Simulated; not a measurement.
This concerns the adsorption energy of H2O on slab B, per molecule. Reaction: 1/3 cell B + H2O (gas) → 1/3 cell A. A negative value means that the right-hand side lies lower.

Cell A: a slab of LiCl (rock salt, Fm-3m) cut along (100), 44 atoms, oblique cell of 7.28 × 10.30 Å (53.0 Å²), symmetry Cmm2, 10.4 Å thick under 16 Å of vacuum, in-plane vectors held at the crystal's; planes from bottom to top: Li4Cl4 × 4 | O4 | H8, its two faces unlike (dipole correction applied); added, foreign or displaced atoms, above the top plane: four times H2O bound through O to 1 Li at 2.12 Å; against B it holds 3 H2O more, on a cell with eight atoms a plane; spin state with PBE: run without spin, k-point mesh 4×3×1.
```
CELL_PARAMETERS angstrom
      7.28168     0.00000     0.00000
     -7.28168     7.28168     0.00000
      0.00000     0.00000    26.40378
ATOMIC_POSITIONS crystal
  Cl 0.00000 0.25000 0.40146
  Cl 0.00000 0.00000 0.30167
  Cl 0.00000 0.25000 0.59693
  Cl 0.00000 0.00000 0.49832
  Li 0.00000 0.00000 0.39833
  Li 0.00000 0.25000 0.30902
  Li 0.00000 0.00000 0.59347
  Li 0.00000 0.25000 0.50023
  Cl 0.00000 0.75000 0.40146
  Cl 0.00000 0.50000 0.30167
  Cl 0.00000 0.75000 0.59693
  Cl 0.00000 0.50000 0.49832
  Li 0.00000 0.50000 0.39833
  Li 0.00000 0.75000 0.30902
  Li 0.00000 0.50000 0.59347
  Li 0.00000 0.75000 0.50023
  Cl 0.50000 0.25000 0.40146
  Cl 0.50000 0.00000 0.30167
  Cl 0.50000 0.25000 0.59693
  Cl 0.50000 0.00000 0.49832
  Li 0.50000 0.00000 0.39833
  Li 0.50000 0.25000 0.30902
  Li 0.50000 0.00000 0.59347
  Li 0.50000 0.25000 0.50023
  Cl 0.50000 0.75000 0.40146
  Cl 0.50000 0.50000 0.30167
  Cl 0.50000 0.75000 0.59693
  Cl 0.50000 0.50000 0.49832
  Li 0.50000 0.50000 0.39833
  Li 0.50000 0.75000 0.30902
  Li 0.50000 0.50000 0.59347
  Li 0.50000 0.75000 0.50023
  O  0.00000 0.00000 0.67367
  H  0.00003 0.92272 0.69449
  H  0.99997 0.07728 0.69449
  O  0.00000 0.50000 0.67367
  H  0.00003 0.42272 0.69449
  H  0.99997 0.57728 0.69449
  O  0.50000 0.00000 0.67367
  H  0.50003 0.92272 0.69449
  H  0.49997 0.07728 0.69449
  O  0.50000 0.50000 0.67367
  H  0.50003 0.42272 0.69449
  H  0.49997 0.57728 0.69449
```

Cell B: a slab of LiCl (rock salt, Fm-3m) cut along (100), 35 atoms, oblique cell of 7.28 × 10.30 Å (53.0 Å²), symmetry P2, 10.5 Å thick under 16 Å of vacuum, in-plane vectors held at the crystal's; planes from bottom to top: Li4Cl4 × 4 | O | H2, its two faces unlike (dipole correction applied); added, foreign or displaced atoms, above the top plane: H2O bound through O to 1 Li at 1.99 Å; spin state with PBE: run without spin, k-point mesh 4×3×1.
```yaml
crystal:
  lattice:
    - [7.28168, 0.00000, 0.00000]
    - [-7.28168, 7.28168, 0.00000]
    - [0.00000, 0.00000, 26.40378]
  atoms:
    - { symbol: Cl, position: [0.00001, 0.24934, 0.40067] }
    - { symbol: Cl, position: [0.00000, 0.00000, 0.30063] }
    - { symbol: Cl, position: [0.99987, 0.25208, 0.59892] }
    - { symbol: Cl, position: [0.00000, 0.00000, 0.49943] }
    - { symbol: Li, position: [0.00000, 0.00000, 0.39795] }
    - { symbol: Li, position: [0.99999, 0.24961, 0.30818] }
    - { symbol: Li, position: [0.00000, 0.00000, 0.60065] }
    - { symbol: Li, position: [0.00000, 0.24750, 0.50054] }
    - { symbol: Cl, position: [0.99999, 0.75066, 0.40067] }
    - { symbol: Cl, position: [0.00000, 0.50000, 0.30098] }
    - { symbol: Cl, position: [0.00013, 0.74792, 0.59892] }
    - { symbol: Cl, position: [0.00000, 0.50000, 0.49609] }
    - { symbol: Li, position: [0.00000, 0.50000, 0.39733] }
    - { symbol: Li, position: [0.00001, 0.75039, 0.30818] }
    - { symbol: Li, position: [0.00000, 0.50000, 0.58779] }
    - { symbol: Li, position: [0.00000, 0.75250, 0.50054] }
    - { symbol: Cl, position: [0.49874, 0.24937, 0.40060] }
    - { symbol: Cl, position: [0.50000, 0.00000, 0.30058] }
    - { symbol: Cl, position: [0.51437, 0.25722, 0.59633] }
    - { symbol: Cl, position: [0.50000, 0.00000, 0.49694] }
    - { symbol: Li, position: [0.50000, 0.00000, 0.39650] }
    - { symbol: Li, position: [0.49927, 0.24964, 0.30821] }
    - { symbol: Li, position: [0.50000, 0.00000, 0.58782] }
    - { symbol: Li, position: [0.49747, 0.24874, 0.50087] }
    - { symbol: Cl, position: [0.50126, 0.75063, 0.40060] }
    - { symbol: Cl, position: [0.50000, 0.50000, 0.30057] }
    - { symbol: Cl, position: [0.48563, 0.74278, 0.59633] }
    - { symbol: Cl, position: [0.50000, 0.50000, 0.49695] }
    - { symbol: Li, position: [0.50000, 0.50000, 0.39648] }
    - { symbol: Li, position: [0.50073, 0.75036, 0.30821] }
    - { symbol: Li, position: [0.50000, 0.50000, 0.58784] }
    - { symbol: Li, position: [0.50253, 0.75126, 0.50087] }
    - { symbol: O, position: [0.00000, 0.00000, 0.67589] }
    - { symbol: H, position: [0.99892, 0.07549, 0.69743] }
    - { symbol: H, position: [0.00108, 0.92451, 0.69743] }
```

Reference: an isolated H2O molecule (singlet) in a box of 11 × 13 × 13 Å.

Computed with an electronic-structure code (plane waves, PAW), the program's default PAW set, cutoff 420 eV, 500 eV for r2SCAN. The structures are at rest with PBE, within the held lattices; other levels are single points on them. HSE06 runs on coarser k-point meshes, mended by the PBE difference between the two meshes. Neutral cells; Fermi-Dirac smearing of at most 0.05 eV in the solids, energies taken to zero width. The lattices are those relaxed with PBE, so at other levels the solids can be strained, which adds to the spread. Larger cells are relaxed from a start prepared with the learned potential CHGNet, on a coarser mesh till forces fall under 0.03 eV/Å, which some starts already meet. A dispersion term (D3(BJ), or D4 for r2SCAN) was computed beside these levels and is taken off wherever the name lacks it. No zero-point or thermal terms. The structures are the rest points that the relaxations reached, not proven lowest. Values are for these cell sizes. Cell A has symmetry Cmm2 and got no random move, so less symmetric positions, which may lie lower, weren't tried. Cell B has symmetry P2 and got no random move, so less symmetric positions, which may lie lower, weren't tried.

### Question
Predict the value from PBE.

### Answer
0.00 eV, for 1/3 cell B + H2O (gas) → 1/3 cell A.

### Question
List the value at the remaining levels and say how far they part.

### Answer
```tsv
Method	value (eV)	less PBE
r2SCAN	-0.12	-0.12
HSE06	0.01	0.01
```

The levels span 0.13 eV, from r2SCAN (-0.12) to HSE06 (0.01).

The program is a code for electronic structure.
